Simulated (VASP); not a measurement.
MgO: energy against strain

MgO (rock salt, Fm-3m, 9.575 Å³/atom at rest, cube axes along x, y and z) under a strain ε along a cube axis (axis z), the other axes held. PBE in VASP (plane waves, PAW), 600 eV, 12×12×12 Γ-centred mesh, Gaussian smearing 0.05 eV; ions are relaxed within the symmetry of each cell.

Here s stands for strain and y for E less E0.

| strain (%) | E less E0 (meV/atom) |
|---|---|
| -3.00 | ? |
| -1.50 | 2.10 |
| -1.00 | 0.94 |
| -0.50 | 0.25 |
| 0.00 | 0.00 |
| 0.50 | 0.17 |
| 1.00 | 0.71 |
| 1.50 | 1.62 |

Fit y of the 7 rows that show it with a parabola. Least squares gives y = 0.001 - 0.1414·s + 0.8257·s². Residuals (row less fit): 0.029, -0.028, -0.028, -0.001, 0.033, 0.025, -0.027; standard error 0.035 (degrees of freedom: 4). Twice the quadratic coefficient over the volume, 2 × 0.8257 meV × 10⁴ × 0.1602 / 9.575 Å³, is the elastic constant C11 = 276 ± 5 GPa.

Q: Estimate the missing y (s = -3.00); what did the run itself give?

A: y = 0.001 - 0.1414 × (-3.0) + 0.8257 × (-3.0)² = 7.857 meV/atom. The calculation gives 8.66 meV/atom, 0.803 meV/atom above the prediction (9.3 % of the range of y in the table). The row lies outside the fitted rows, so this is an extrapolation. From the scatter of the fitted rows alone, a prediction at this place has a standard error of 0.133 meV/atom, so the miss is 6.0 times that.

One order more, fitted to all 13 runs of the series, follows each within 0.01, so the miss is the next term of a smooth law. Rows are the converged runs of the series near zero and its far end; series whose fitted rows scatter by over a few per cent of the range, as at a crossing or softening among them, aren't shown in this form. Most that stay on the fit to the last digits aren't either.
